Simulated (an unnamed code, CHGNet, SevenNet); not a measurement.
# Ca2ZnN2 (I4/mmm, No. 139): properties by level of theory

| level (code) | equilibrium lattice constant a (Å) | lattice parameter c (Å) |
|---|---|---|
| CHGNet 0.3.0 | 3.587 | 12.792 |
| SevenNet-0 | 3.607 | 12.581 |
| LDA (unnamed code) | 3.500 | 12.293 |
| r²SCAN-D4 (unnamed code) | 3.558 | 12.480 |

The unnamed code's density-functional and Hartree–Fock values are scalar-relativistic unless marked +SOC, with PAW data made under PBE.

Computed values are for the static lattice.

The unnamed code is a first-principles code.
